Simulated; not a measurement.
# Enthalpy of formation of rock-salt AgI (model structure) at several levels of theory

No measured value is used here.

```tsv
level (code)	value (eV/atom)
LDA	-0.112
PBE	-0.179
PBEsol	[?]
PBE-D3(BJ)	[?]
PBE-D4	-0.174
rVV10	-0.192
```

Problem. Some entries are withheld; supply them.

Solution. 
- PBEsol, value (eV/atom): -0.142
- PBE-D3(BJ), value (eV/atom): -0.152

Density-functional levels without +SOC have no spin–orbit coupling, which shifts binding energies of heavy elements. Each level is taken at its own relaxed cell, except that PBE-D4 shares the AgI cell of PBE-D3(BJ). The program's density-functional and Hartree–Fock values are scalar-relativistic unless marked +SOC, with PAW data made under PBE.

A model structure was made by putting elements into a prototype or built by hand; it is no filed structure, need not be a known phase, and can be a saddle point held by its symmetry.
